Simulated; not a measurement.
Input:

End structure of the (21-31) surface of hexagonal (lonsdaleite) Ge in its 1x1 cell, outermost plane spacing 0.22 Å in the ideal cut (in the relaxation 2 Ge–Ge bonds formed):

```yaml
crystal:
  lattice:
    - [7.82528, 0.00000, 0.00000]
    - [-2.55807, 9.36297, 0.00000]
    - [0.00000, 0.00000, 27.50000]
  atoms:
    - { symbol: Ge, position: [0.64817, 0.64146, 0.29737] }
    - { symbol: Ge, position: [0.42476, 0.97917, 0.29855] }
    - { symbol: Ge, position: [0.40750, 0.74037, 0.33062] }
    - { symbol: Ge, position: [0.17981, 0.03696, 0.34135] }
    - { symbol: Ge, position: [0.86444, 0.88162, 0.33843] }
    - { symbol: Ge, position: [0.81409, 0.30763, 0.35863] }
    - { symbol: Ge, position: [0.67514, 0.04652, 0.35899] }
    - { symbol: Ge, position: [0.60008, 0.45390, 0.36692] }
    - { symbol: Ge, position: [0.30483, 0.26936, 0.38867] }
    - { symbol: Ge, position: [0.20172, 0.65852, 0.39958] }
    - { symbol: Ge, position: [0.07716, 0.39704, 0.41039] }
    - { symbol: Ge, position: [0.97191, 0.79100, 0.41652] }
    - { symbol: Ge, position: [0.68979, 0.60775, 0.44096] }
    - { symbol: Ge, position: [0.58714, 0.00753, 0.44696] }
    - { symbol: Ge, position: [0.46141, 0.74360, 0.45654] }
    - { symbol: Ge, position: [0.35733, 0.13756, 0.46415] }
    - { symbol: Ge, position: [0.07389, 0.95950, 0.48530] }
    - { symbol: Ge, position: [0.97304, 0.34846, 0.49663] }
    - { symbol: Ge, position: [0.84252, 0.08734, 0.50337] }
    - { symbol: Ge, position: [0.74167, 0.47629, 0.51470] }
    - { symbol: Ge, position: [0.45823, 0.29824, 0.53585] }
    - { symbol: Ge, position: [0.35415, 0.69220, 0.54346] }
    - { symbol: Ge, position: [0.22842, 0.42827, 0.55304] }
    - { symbol: Ge, position: [0.12577, 0.82805, 0.55904] }
    - { symbol: Ge, position: [0.84365, 0.64480, 0.58348] }
    - { symbol: Ge, position: [0.73840, 0.03876, 0.58961] }
    - { symbol: Ge, position: [0.61384, 0.77728, 0.60042] }
    - { symbol: Ge, position: [0.51074, 0.16644, 0.61133] }
    - { symbol: Ge, position: [0.21548, 0.98190, 0.63308] }
    - { symbol: Ge, position: [0.14043, 0.38928, 0.64101] }
    - { symbol: Ge, position: [0.00148, 0.12817, 0.64137] }
    - { symbol: Ge, position: [0.95113, 0.55418, 0.66157] }
    - { symbol: Ge, position: [0.63575, 0.39884, 0.65865] }
    - { symbol: Ge, position: [0.40807, 0.69543, 0.66938] }
    - { symbol: Ge, position: [0.39080, 0.45663, 0.70145] }
    - { symbol: Ge, position: [0.16740, 0.79433, 0.70263] }
```

Slab: 36 atoms, 11.1 Å thick at the start; k 4x3x1, smearing 0.025 eV, dipole-corrected; single point; on the structure that PBE left under its start's symmetry; no spin (no spin-polarised run to compare, though such a face may carry moments), no spin-orbit, no U. Its gap by band count is narrow, 0.10 eV on this mesh, and the smearing reaches across it.

Question: What is the computed surface energy (mean of both faces) (r2SCAN, at the PBE geometry)?

Answer: 1.13 J/m²
